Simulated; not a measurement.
System: Fe2P (P-62m, No. 189). Method: BLYP (plane waves, PAW).

Run with plane-wave cutoff 520 eV, 12×12×16 k mesh (along the axes of the cell as run), Fermi–Dirac smearing 0.05 eV, spin-polarised with parallel moments, scalar-relativistic PAW data made under PBE.

Computed points:

| V (Å³/atom) | E − E_lowest (meV/atom) | P (GPa) |
|---|---|---|
| 11.218 | 11.47 | 8.15 |
| 11.452 | 2.76 | 3.86 |
| 11.686 | 0.00 | 0.00 |
| 11.919 | 2.57 | -3.46 |
| 12.153 | 9.91 | -6.55 |

### Question
What bulk modulus B0 and pressure derivative B′ does a third-order Birch–Murnaghan fit give?

### Answer
V0 = 11.686 Å³/atom, B0 = 182 GPa, B′ = 4.5 (fit to the energies at full precision).

Shape and atoms are relaxed at each volume.

Note: the magnetic order was assumed, not searched for or taken from measurement; the bulk modulus comes from volumes at which shape and atoms were relaxed.

The computed numbers hold no vibrational or temperature effects.

The result took very roughly 4 core-hours.
